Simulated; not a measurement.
Consider AlCu (space group C2/m, No. 12; a = 11.9521 Å, b = 4.0610 Å, c = 6.8314 Å, α = 90.00°, β = 124.84°, γ = 90.00°).

Structures relaxed with the program, PBEsol, PAW, cutoff 420 eV, no SOC.

Base:

Simulated powder pattern, Cu Kα1, λ = 1.54056 Å (kinematic, ideal powder, no thermal factors, no anomalous dispersion; the 10 strongest lines at most, above 2 %, up to 2θ = 90°):

| 2θ (°) | I/Imax (%) | hkl |
|---|---|---|
| 15.80 | 31 | (2 0 -1) |
| 23.69 | 39 | (110) |
| 25.50 | 20 | (1 1 -1) |
| 30.27 | 22 | (201) |
| 44.33 | 40 | (5 1 -2) |
| 44.59 | 46 | (020) |
| 45.14 | 100 | (311) |
| 45.50 | 38 | (6 0 -2) |
| 45.64 | 73 | (3 1 -3) |
| 65.60 | 23 | (6 2 -2) |

It is then changed as follows: every Al is replaced by Tl, then cell and atoms are relaxed.

After the change:

Simulated powder pattern, Cu Kα1, λ = 1.54056 Å (kinematic, ideal powder, no thermal factors, no anomalous dispersion; the 10 strongest lines at most, above 2 %, up to 2θ = 90°):

```
2θ (°)  I/Imax (%)       hkl
------  ----------  --------
28.09           25     (111)
28.35           57     (002)
28.55           94  (3 1 -1)
31.68           52  (1 1 -2)
39.81           80     (020)
40.43           38  (5 1 -2)
40.45          100     (311)
40.89           79  (3 1 -3)
41.12           32  (5 1 -1)
49.59           26     (022)
```

The indices refer to each structure's own conventional cell; one index is shown for lines that coincide.

Whether these cells are dynamically stable was not tested. As relaxed here, TlCu is a hypothetical phase, not in the database extracts checked. All final runs are without spin polarisation.
